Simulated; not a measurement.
The reference is BN in the h-BN type structure (space group P6_3/mmc, No. 194; a = 2.5005 Å, c = 6.4117 Å; layered, stacked along the Cartesian z axis).

Levels (PAW): PBEsol-D3(BJ) (420 eV, without spin-orbit coupling); r2SCAN (500 eV, spin-orbit coupling left out).

Its gap is 4.08 eV with PBEsol-D3(BJ) and 4.75 eV with r2SCAN.

It is then changed as follows: cell and atoms relaxed at a pressure of 4.2 GPa.

With PBEsol-D3(BJ) the gap becomes 3.96 eV.

Problem. If the r2SCAN correction stayed the same, what would the r2SCAN gap be, and what does the r2SCAN run give?

Solution. A rigid correction of +0.67 eV gives 4.63 eV. The r2SCAN run gives 4.66 eV, so the two effects roughly add.

Single points use the geometry relaxed with PBEsol-D3(BJ). Load acts through the strain it causes; cell and atoms are relaxed under it. No symmetry-breaking start was tried, so stability is untested. The relaxations include D3(BJ) dispersion; the r2SCAN single points have no such term, which doesn't affect the gap at fixed geometry.
